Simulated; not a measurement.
GaP in the zinc blende type, held in plane at the (110) lattices named and relaxed along the normal at PBE; compressive side, with one almost unstrained row (AlP, very slightly tensile). Left out are strains over 5 %, unequal in-plane strains and gaps under 0.1 eV.

Values marked by level come from PBE (plane waves to 420 eV, PAW); HSE06 with spin-orbit coupling (plane waves to 420 eV, PAW). Geometries and values that name no level are of the first. Values not marked SOC have no spin–orbit coupling; PBE gaps are too small against experiment. HSE06 ran on meshes of its own (5×3×4, 4×3×4); its edges and gaps are taken over the mesh and over extra points off it, mostly where PBE has its edges.

| in-plane lattice of | in-plane strain (%) | HSE06+SOC gap (eV) |
|---|---|---|
| Si -3 % | -3.610 | 1.52 |
| Si -2 % | -2.610 | withheld |
| Si -1 % | -1.620 | 2.03 |
| Si | -0.6300 | 2.23 |
| AlP | 0.04000 | 2.32 |

Task: Fit y = a + b x to the rows shown by least squares, with x the second column and y the third, and predict the withheld row.

Result: The fit gives a = 2.351 and b = 0.224, with a root-mean-square miss of 0.033 on the rows shown. At x = -2.610 it predicts 1.77; the run gives 1.79, a miss of -0.02.
